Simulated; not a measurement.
Diamond (C) under load (space group R-3m once strained), PBE, rigid bands. Condition of this run: biaxial stress in (111) of 33 GPa (compression positive) (the target of the relaxation). Band gap 4.17 eV, N_c = 5.96e19 cm⁻³ and N_v = 2.34e19 cm⁻³ at 300 K, conductivity masses of 0.412 mₑ (electrons) and 0.449 mₑ (holes). Take k_BT = 0.02585 eV.

Task: What built-in voltage has an abrupt junction with N_A = 1e17 and N_D = 1e17 cm⁻³, all dopants ionised?

Result: V_bi = E_g/e − (k_BT/e) ln(N_c N_v/(N_A N_D)) = 4.17 − 0.02585 × 11.85 = 3.86 V, for the computed gap.

Task: Find the intrinsic carrier density and the intrinsic Fermi level.

Result: n_i = √(N_c N_v) exp(−E_g/2k_BT) = 3.73e19 × exp(−80.65) = 3.5e-16 cm⁻³. The level lies (k_BT/2) ln(N_v/N_c) = -12 meV from mid-gap (positive towards the conduction band). Each 0.1 eV added to the gap lowers n_i by a factor of 6.9.

Task: A film of it is 8 nm thick. Estimate the confinement energies in an infinite well.

Result: ħ²π²/(2m t²) = 0.376 eV·nm²/(m/mₑ × t²) gives 14.3 meV for electrons and 13.1 meV for holes, so the gap would widen to about 4.20 eV. Finite barriers and nonparabolic bands lower this, and with several valleys or bands the heaviest mass along the normal sets the lowest level, not this average.

Rigid bands with the computed gap; masses take one relaxation time for all states. Spin-orbit coupling is left out. Geometry: cell and atoms relaxed with PBEsol.
